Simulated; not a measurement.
The reference is GaN in the zinc blende structure (space group F-43m, No. 216; a = 4.5485 Å). Axes: x, y, z lie along the cube axes.

Computed with PBE (plane waves to 420 eV, PAW, no spin-orbit coupling).

Before the change:

```
Quantity                            Result
---------------------  -------------------
Electron mass               0.14 mₑ (at Γ)
Valence-band top at Γ  0.00, 0.00, 0.00 eV
Band gap                           1.54 eV
```

Perturbation: uniaxial strain ε_zz = −2.00 %, all other strain components held at zero, atoms relaxed at fixed cell.

Estimate the effect on the electron mass.

The electron mass goes from 0.14 mₑ (at Γ) to 0.15 mₑ (at Γ).

Predict the new valence-band top at Γ.

The valence-band top at Γ (three highest levels, from the VBM) changes from 0.00, 0.00, 0.00 eV to 0.00, -0.09, -0.09 eV.

Predict the new band gap.

The band gap goes up by 0.07 eV to 1.61 eV.

What does the calculation give for the stress after the change?

The stress (xx, yy, zz, yz, xz, xy; compression positive) is (2.84, 2.84, 5.16, 0.00, 0.00, 0.00) GPa.

Effective masses come from finite differences of ±0.01 Å⁻¹. No phonon test of stability was made. This is not the structure that GaN has at room temperature and ambient pressure.

The program is an electronic-structure code.
